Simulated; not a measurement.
Starting structure for a constructed model of the (100) surface of fcc Pd, a pseudomorphic layer of Cu in the host's stacking (bottom of the slab: a bare face, its two planes held).

```yaml
crystal:
  lattice:
    - [2.78861, 0.00000, 0.00000]
    - [0.00000, 2.78861, 0.00000]
    - [0.00000, 0.00000, 28.00000]
  atoms:
    - { symbol: Pd, position: [0.50000, 0.50000, 0.28769] }
    - { symbol: Pd, position: [0.00000, 0.00000, 0.35812] }
    - { symbol: Pd, position: [0.50000, 0.50000, 0.42854] }
    - { symbol: Pd, position: [0.00000, 0.00000, 0.49896] }
    - { symbol: Pd, position: [0.50000, 0.50000, 0.56939] }
    - { symbol: Pd, position: [0.00000, 0.00000, 0.63981] }
    - { symbol: Cu, position: [0.50000, 0.50000, 0.71231] }
```

All values below come from PBE (plane waves to 420 eV, PAW).

Slab: 7 atoms, 11.9 Å thick at the start; k 13x13x1, smearing 0.1 eV, dipole-corrected; 2 atoms held, the rest relaxed; held to the start's symmetry, so lower structures may exist; no spin, no spin-orbit, no U. Held atoms (counted from 1): 1, 2.

**Question.** Which atoms move most when this structure relaxes, how far, and what energy is gained?

**Answer.** the energy falls by 0.20 eV. It is one candidate, not shown to be the stable structure of the face. Moves over a fifth of the largest (Å, atoms counted from 1):

```tsv
atom	Δx	Δy	Δz
Cu7	0.00	0.00	-0.31
```

Path of the relaxation:

```json
[
 {"step": "1", "E − E_final (eV)": "0.200", "largest force component (eV/Å)": "1.046"},
 {"step": "2", "E − E_final (eV)": "0.007", "largest force component (eV/Å)": "0.182"},
 {"step": "3", "E − E_final (eV)": "0.001", "largest force component (eV/Å)": "0.051"},
 {"step": "4", "E − E_final (eV)": "0.000", "largest force component (eV/Å)": "0.003"}
]
```
